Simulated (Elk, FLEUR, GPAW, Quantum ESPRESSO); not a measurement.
**One structure in several programs: Tm3PbC (Pm-3m, 5 atoms in the cell)**

Self-consistent single point.

```yaml
crystal:
  lattice:
    - [4.80484, 0.00000, 0.00000]
    - [0.00000, 4.80484, 0.00000]
    - [0.00000, 0.00000, 4.80484]
  atoms:
    - { symbol: Tm, position: [0.50000, 0.00000, 0.50000], spin: 2.0 }
    - { symbol: Tm, position: [0.00000, 0.50000, 0.50000], spin: 2.0 }
    - { symbol: Tm, position: [0.50000, 0.50000, 0.00000], spin: 2.0 }
    - { symbol: Pb, position: [0.00000, 0.00000, 0.00000] }
    - { symbol: C, position: [0.50000, 0.50000, 0.50000] }
```
(The spins are starting values, not results.)

All programs got the same cell, k-point mesh and kind of occupations, and a ferromagnetic start on Tm, whose size differs between programs (in FLEUR's words: jspins = 2; fermiSmearingEnergy = 0.00734986 Htr; mesh (inpgen div1-3) = 5 5 5); potentials, basis and cutoffs are each program's usual ones.

```json
[
 {"code": "FLEUR", "model": "LDA (Perdew-Zunger), all-electron FLAPW (FLEUR), scalar-relativistic valence", "size of the net moment (μB/atom)": "0.92", "cutoff": "Kmax 4 1/bohr"},
 {"code": "Quantum ESPRESSO", "model": "LDA (PZ), SSSP 1.1.2 efficiency (PBE) pseudopotentials", "size of the net moment (μB/atom)": "0.94", "cutoff": "55 Ry"},
 {"code": "GPAW", "model": "LDA (Perdew-Wang 92), GPAW PAW datasets LDA (gpaw-data 1.0.1)", "size of the net moment (μB/atom)": "0.00", "cutoff": "950 eV"},
 {"code": "Elk", "model": "LDA (PW92), all-electron FP-LAPW, Elk's shipped species files, APW+lo basis with extra local orbitals", "size of the net moment (μB/atom)": "0.93", "cutoff": "rgkmax 8"}
]
```

The net moments differ, which can mean other magnetic states; other values may part for that reason too.

The spread over the programs that give each value: size of the net moment within 0.94 μB/atom.

The starting cell comes from a database of computed structures (which also holds hypothetical and non-ambient phases and stackings), without a prior relaxation at this level. On FLEUR's run: Spin-orbit coupling is off. The magnetic order is the one reached from the typed start; others were not searched systematically. With U or open f shells several self-consistent states can exist. The f electrons are in the valence without U or exact exchange, which can misplace them near the Fermi level. Spin-orbit terms, which matter for f shells, are left out. Values depend on the basis (sphere radii, cutoffs, local orbitals), which need not be converged.

Why do the programs differ, and what cannot be compared?

The large difference is one of state: GPAW ended in a solution with practically no moment, the other three in a magnetic one. Which is lower in energy was not tested within one program. The small differences among those three can come from the potentials, where these differ, and from what each basis and cutoff leave unconverged. The zero of total energies and Fermi levels follows the potentials and each program's conventions, so they are not compared here. FLEUR and Elk treat all electrons, but the usual bases taken here (sphere radii, linearisation, local orbitals, empty states) were not tested for convergence, so the values are no reference for the others. The same LDA comes in different parametrisations, which differ slightly. Site moments depend on each program's spheres or projections; the total moment of the cell does not.

Left out of this page: unnamed code (with a known weakness of the program).
